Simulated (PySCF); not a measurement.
PySCF 2.14.0, PBE0/gth-dzvp, GTH-PBE pseudopotentials, periodic, gdf: diamond-structure Si, 2 atoms. Basis and mesh were picked for this test and aren't claimed converged.

- cell: 3.84, 3.84, 3.84 Å; 60, 60, 60°
- task: energy
- method: pbe0
- basis: gth-dzvp
- pseudo: gth-pbe
- k mesh: 2×2×2
- mol.max_memory: 64000 MB
- mf.init_guess: minao (default)
- mf.DIIS: CDIIS (default)
- mf.diis_space: 8 (default)
- basis functions (base settings): 26
- grid points (base settings): 37405
- k-points (base settings): 8

It runs on a single node (Arm Neoverse V2, 96 cores on 1 socket, no SMT, 1 L3 cache group).

Times are wall-clock medians of two to five runs, from launch to exit, with nothing else on the machine. Unless noted, each process is bound to its own block of adjacent cores. The times hold for this build (PyPI wheel: OpenMP (GNU), a bundled serial OpenBLAS 0.3.3 under its C layer, NumPy's threaded OpenBLAS held to generic ARMv8 kernels, libcint, Libxc). Scratch files lie in a memory file system.

First run (32 threads, 1 BLAS thread, two_electron_scheme = gdf, mol.ke_cutoff = not set, mol.precision = 1e-08 (default)):

```
    CPU time for int3c kernel initialization      0.34 sec, wall time      0.01 sec
    CPU time for int3c kernel initialization      0.04 sec, wall time      0.00 sec
    CPU time for get_pp      2.57 sec, wall time      0.31 sec
    CPU time for setting up grids      2.35 sec, wall time      0.34 sec
    CPU time for vxc      7.52 sec, wall time      0.54 sec
    CPU time for int3c kernel initialization      0.23 sec, wall time      0.01 sec
    CPU time for pass1: real space int3c2e     18.05 sec, wall time      2.78 sec
    CPU time for int2c2e      0.82 sec, wall time      0.06 sec
    CPU time for pass2: AFT int3c2e     14.94 sec, wall time      1.81 sec
    CPU time for get_k_kpts      0.46 sec, wall time      0.19 sec
    CPU time for get_j      0.05 sec, wall time      0.04 sec
    CPU time for vj and vk     33.53 sec, wall time      4.85 sec
    CPU time for veff     33.53 sec, wall time      4.85 sec
init E= -8.12164686074748
    CPU time for initialize scf     43.73 sec, wall time      5.73 sec
    CPU time for vxc      5.10 sec, wall time      0.18 sec
    CPU time for get_k_kpts      0.43 sec, wall time      0.20 sec
    CPU time for get_j      0.05 sec, wall time      0.04 sec
    CPU time for vj and vk      0.49 sec, wall time      0.24 sec
    CPU time for veff      0.49 sec, wall time      0.24 sec
...
    CPU time for get_j      0.05 sec, wall time      0.04 sec
    CPU time for vj and vk      0.49 sec, wall time      0.24 sec
    CPU time for veff      0.50 sec, wall time      0.24 sec
cycle= 3 E= -7.78352554192332  delta_E= -6.64e-06  |g|= 0.000774  |ddm|= 0.0767
    CPU time for cycle= 3      5.74 sec, wall time      0.43 sec
    CPU time for vxc      5.06 sec, wall time      0.18 sec
    CPU time for get_k_kpts      0.43 sec, wall time      0.19 sec
    CPU time for get_j      0.05 sec, wall time      0.04 sec
    CPU time for vj and vk      0.48 sec, wall time      0.23 sec
    CPU time for veff      0.49 sec, wall time      0.23 sec
cycle= 4 E= -7.78352558632711  delta_E= -4.44e-08  |g|= 3.11e-05  |ddm|= 0.0201
    CPU time for cycle= 4      5.70 sec, wall time      0.42 sec
    CPU time for vxc      5.10 sec, wall time      0.18 sec
    CPU time for get_k_kpts      0.42 sec, wall time      0.19 sec
    CPU time for get_j      0.05 sec, wall time      0.04 sec
    CPU time for vj and vk      0.48 sec, wall time      0.24 sec
    CPU time for veff      0.48 sec, wall time      0.24 sec
    CPU time for scf_cycle     72.07 sec, wall time      7.85 sec
    CPU time for SCF     72.12 sec, wall time      7.89 sec
converged SCF energy = -7.78352558644972
SCF converged: True
wall of the SCF part: 7.895 s
```

Second run:

```
    CPU time for vxc      1.67 sec, wall time      0.06 sec
    CPU time for vj and vk    115.49 sec, wall time      8.54 sec
    CPU time for veff    115.49 sec, wall time      8.54 sec
init E= -8.12112377201539
    CPU time for initialize scf    119.04 sec, wall time      8.73 sec
    CPU time for vxc      1.79 sec, wall time      0.07 sec
    CPU time for vj and vk     23.67 sec, wall time      1.79 sec
    CPU time for veff     23.67 sec, wall time      1.79 sec
cycle= 1 E= -7.78239434807271  delta_E= 0.339  |g|= 0.129  |ddm|= 10.9
    CPU time for cycle= 1     25.45 sec, wall time      1.86 sec
    CPU time for vxc      1.79 sec, wall time      0.06 sec
    CPU time for vj and vk     23.65 sec, wall time      1.78 sec
    CPU time for veff     23.65 sec, wall time      1.78 sec
cycle= 2 E= -7.78338128945806  delta_E= -0.000987  |g|= 0.00894  |ddm|= 2.98
    CPU time for cycle= 2     25.59 sec, wall time      1.85 sec
    CPU time for vxc      1.77 sec, wall time      0.06 sec
    CPU time for vj and vk     23.73 sec, wall time      1.78 sec
    CPU time for veff     23.73 sec, wall time      1.78 sec
cycle= 3 E= -7.78338793921749  delta_E= -6.65e-06  |g|= 0.000776  |ddm|= 0.0766
    CPU time for cycle= 3     25.65 sec, wall time      1.86 sec
    CPU time for vxc      1.78 sec, wall time      0.06 sec
    CPU time for vj and vk     23.41 sec, wall time      1.76 sec
    CPU time for veff     23.41 sec, wall time      1.76 sec
cycle= 4 E= -7.78338798380239  delta_E= -4.46e-08  |g|= 3.04e-05  |ddm|= 0.0202
    CPU time for cycle= 4     25.34 sec, wall time      1.83 sec
    CPU time for vxc      1.79 sec, wall time      0.06 sec
    CPU time for vj and vk     23.68 sec, wall time      1.76 sec
    CPU time for veff     23.68 sec, wall time      1.76 sec
    CPU time for scf_cycle    246.55 sec, wall time     17.96 sec
    CPU time for SCF    246.59 sec, wall time     18.00 sec
converged SCF energy = -7.78338798392233
SCF converged: True
wall of the SCF part: 18.003 s
```

Question: Both blocks come from the same system on the same machine. Which change was made from the first run to the second?
A. two_electron_scheme = fftdf
B. two_electron_scheme = fftdf, mol.ke_cutoff = 40 Hartree
C. mol.precision = 1e-10
D. two_electron_scheme = rsdf

Answer: B, two_electron_scheme = fftdf, mol.ke_cutoff = 40 Hartree. The largest move is in J and K builds: 6.0 s to 17 s. As resolved by the program: FFT mesh [9 9 9] against [23 23 23]. The other changes gave 14 s (two_electron_scheme = rsdf), 39 s (two_electron_scheme = fftdf), 11 s (mol.precision = 1e-10), against 19 s here and 8.3 s at first.
